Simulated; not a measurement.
Consider KI in the rock salt structure (space group Fm-3m, No. 225).

```
CELL_PARAMETERS angstrom
      0.00000     3.50280     3.50280
      3.50280     0.00000     3.50280
      3.50280     3.50280     0.00000
ATOMIC_POSITIONS crystal
  K  0.00000 0.00000 0.00000
  I  0.50000 0.50000 0.50000
```

Cartesian axes are those of the cell as printed.

Computed with PBEsol, PAW, 420 eV (no spin-orbit coupling).

Base values:

| Item | Result |
|---|---|
| Valence-band top at Γ | 0.00, 0.00, 0.00 eV |
| Band gap | 3.87 eV |

Modification: tensile biaxial strain of 0.42 % in the plane normal to [111], as in epitaxy on a mismatched substrate; the out-of-plane cell vector and the atoms relax.

**Question.** What happens to the valence-band top at Γ?

**Answer.** The valence-band top at Γ (three highest levels, from the VBM) goes from 0.00, 0.00, 0.00 eV to 0.00, -0.02, -0.02 eV.

**Question.** How does this affect the band gap?

**Answer.** The band gap falls by 0.02 eV (3.87 eV → 3.85 eV).

With I present, leaving out spin-orbit coupling can change the band edges. Whether these cells are dynamically stable was not tested.
